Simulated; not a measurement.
Step 1 of the relaxation of Al on the Zr site + 1 H in monoclinic ZrO2, charge 0: positions (Å) and forces (eV/Å). These are PBE, PAW (plane waves to 420 eV) values and carry that method's errors. 2×2×2 shifted k-points, no spin polarisation. The relaxation began from host sites, with small random moves. Other starts of this defect can end lower.

```
97
Lattice="10.3787 0.0000 -0.0063 0.0000 10.4835 0.0000 -1.8006 0.0000 10.6059" Properties=species:S:1:pos:R:3:forces:R:3 pbc="T T T"
Al     1.2408     0.1701     1.1047    0.6763   -0.9306   -1.8200
Zr     0.7457     2.4246     3.7450    4.3137   -1.3627    2.7544
Zr     3.5357     2.8686     1.5777   -1.4098   -1.0295   -1.3552
Zr     3.0486     5.0209     4.1889   -0.0819    0.2288    0.0102
O     -0.4130     0.8562     4.5278   -0.0298    0.9095   -0.8908
O     -0.0052     1.6886     1.8074   -1.1018    1.0669    0.5440
O      1.4542     3.8979     5.1752   -0.2137   -0.2556   -0.3689
O      1.9201     3.9659     2.5245   -0.4923   -0.0968    0.2758
O      2.3257     1.2589     2.7526   -0.7571    0.2540    0.1312
O      2.7739     1.3206     0.1155   -0.0449   -0.0170    0.7694
O      4.2706     3.5247     3.4480    0.2437    0.0980    0.2122
O      4.7099     4.3309     0.7971    0.5097    0.2411    0.0420
Zr     0.3343     0.2290     6.4106    0.5068   -0.2404    0.4522
Zr    -0.1249     2.3338     9.0637    0.1194   -0.1419    1.4142
Zr     2.5903     2.8474     6.8437    0.0185   -0.0037   -0.0005
Zr     2.1543     5.0155     9.4936   -0.6788   -0.1406    0.0031
O     -1.3385     0.8523     9.8203    0.1043    0.3574    0.5426
O     -0.8713     1.7063     7.1633   -0.3126    0.0040   -0.3921
O      0.5623     3.8984    10.4658    0.0558    0.0450    0.1274
O      1.0063     3.9736     7.8240    0.1969   -0.0285   -0.2378
O      1.4699     1.2733     8.0888    0.2525   -0.0011   -0.4340
O      1.9348     1.3426     5.4323   -0.3473    0.1948   -0.0937
O      3.3705     3.5239     8.7436    0.0758    0.0084    0.0584
O      3.8232     4.3286     6.0889   -0.0700   -0.0177   -0.0167
Zr     1.2346     5.4743     1.1087    0.9175    0.4912   -0.2576
Zr     0.7844     7.6289     3.7675    0.5980    0.1049   -0.3914
Zr     3.5253     8.1449     1.5291   -1.3416   -0.7042   -0.1702
Zr     3.0169    10.2065     4.1662   -0.0564    1.0792   -0.0241
O     -0.4207     6.1574     4.5076   -0.5683   -0.5993   -0.0762
O      0.0271     6.9498     1.8493   -0.1411    0.0349    0.1954
O      1.4587     9.1344     5.1639   -0.0995   -0.1553    0.2513
O      1.9080     9.2461     2.5666   -0.3950    0.2503   -1.2260
O      2.3808     6.5226     2.7854   -0.1062   -0.1755    0.1197
O      2.8351     6.5895     0.1253   -0.0836    0.0691    0.0767
O      4.2639     8.7650     3.4444    0.2967   -0.1010    0.1274
O      4.6689     9.5749     0.8274    1.3308    0.9245   -0.4355
Zr     0.3501     5.4685     6.4146    0.1771    0.1850    0.5136
Zr    -0.1063     7.6418     9.0666    0.1146    0.4105    0.4853
Zr     2.5952     8.1005     6.8411   -0.0351   -0.1887   -0.0103
Zr     2.1871    10.2666     9.4472   -1.6760    0.2017    0.9027
O     -1.3330     6.1533     9.8186   -0.1746   -0.0467   -0.0679
O     -0.8754     6.9510     7.1678   -0.1719   -0.0252   -0.2360
O      0.5706     9.1714    10.4256   -0.1748   -0.2353    0.6116
O      1.0190     9.2031     7.8212    0.0455    0.0898   -0.4308
O      1.4684     6.5190     8.0792    0.1388   -0.0070   -0.0320
O      1.9262     6.5786     5.4314    0.0446    0.0576    0.0086
O      3.3659     8.7811     8.7509    0.3839   -0.3804   -0.1185
O      3.8158     9.5699     6.1033    0.0408   -0.0237   -0.0487
Zr     6.4272     0.2238     1.1041   -0.2305   -0.0789   -0.2820
Zr     5.9857     2.3881     3.7682   -0.8278   -0.4396    0.2952
Zr     8.6493     2.8807     1.5682  -10.9231    3.7051   -8.2950
Zr     8.2330     5.0040     4.1827   -0.5444    1.5539    0.8089
O      4.7532     0.9148     4.5061    0.2530    0.1375   -0.1459
O      5.2048     1.7112     1.8470    0.5931   -0.1823    0.2060
O      6.6532     3.9036     5.1727    0.2097   -0.1430   -0.2996
O      7.0944     3.9693     2.5122    0.4544   -0.2986    0.2386
O      7.5606     1.2678     2.7767    0.4510    0.4664   -0.2102
O      8.0002     1.3321     0.0690    0.0661    0.6130    1.1029
O      9.4613     3.5240     3.4400   -0.0949   -0.6387   -0.8806
O      9.9089     4.3398     0.7890   -0.6192   -0.8780    0.6670
Zr     5.5355     0.2356     6.4080   -0.4443   -0.1626   -0.0337
Zr     5.0879     2.3967     9.0653   -0.1437   -0.2201   -0.3883
Zr     7.7888     2.8419     6.8336    0.0576    0.1331    0.5438
Zr     7.3393     5.0039     9.4873    0.2611    0.3787   -0.3354
O      3.8647     0.9065     9.8007    0.2229    0.0772    0.1699
O      4.3172     1.7091     7.1498   -0.0145    0.0260    0.0966
O      5.7522     3.8880    10.4672    0.1061   -0.0359    0.5505
O      6.1972     3.9700     7.8126    0.1066   -0.1193    0.0631
O      6.6681     1.2666     8.0774   -0.0583    0.2738   -0.4204
O      7.1202     1.3393     5.4237    0.1676    0.1688   -0.1250
O      8.5640     3.5273     8.7430   -0.4106    0.1096   -0.1439
O      9.0111     4.3381     6.0889   -0.2404   -0.2369   -0.3657
Zr     6.4391     5.4749     1.1123   -0.4179    0.7348   -0.4082
Zr     5.9898     7.6344     3.7632   -0.2474   -0.0802   -0.1463
Zr     8.7033     8.1426     1.5601    0.4835   -0.4264   -0.9442
Zr     8.2350    10.2572     4.1920   -0.1399   -0.6175    0.1825
O      4.7611     6.1591     4.4987    0.0743   -0.0515    0.0252
O      5.2143     6.9535     1.8449    0.2350   -0.0414    0.1013
O      6.6450     9.1405     5.1628    0.1018    0.0335   -0.0051
O      7.1074     9.2154     2.5176   -0.1522    0.1952    0.0883
O      7.5667     6.5120     2.7690    0.0206   -0.3332    0.3522
O      8.0160     6.5813     0.1188   -0.0310    0.0460    0.1833
O      9.4331     8.7237     3.4644   -0.2102    0.4847    0.0879
O      9.9081     9.5555     0.7314    0.8753    0.6078    1.2163
Zr     5.5339     5.4796     6.4142   -0.2827    0.0404    0.1546
Zr     5.0819     7.6331     9.0731    0.0219   -0.2236   -0.0524
Zr     7.7942     8.0958     6.8329    0.0911   -0.0323    0.3671
Zr     7.2982    10.2283     9.4480    1.1342    0.5319    0.7524
O      3.8559     6.1560     9.8144    0.1570    0.0004    0.0510
O      4.3095     6.9432     7.1575   -0.0270    0.0594    0.0490
O      5.7437     9.1351    10.4670   -0.3113   -0.0297    0.1854
O      6.2006     9.2000     7.8226   -0.1875   -0.0635   -0.2792
O      6.6595     6.5147     8.0857    0.0973   -0.0362   -0.0584
O      7.1103     6.5941     5.4309    0.1958   -0.2369   -0.2527
O      8.5711     8.8252     8.7169    0.0924   -0.7098   -0.4002
O      8.9978     9.5739     6.0890   -0.0141    0.0411   -0.1151
H     -0.5855     2.4351     2.2607    9.4456   -4.4998    4.5544
```

The cell's energy here lies 6.77 eV above the relaxed end, reached after 17 steps.
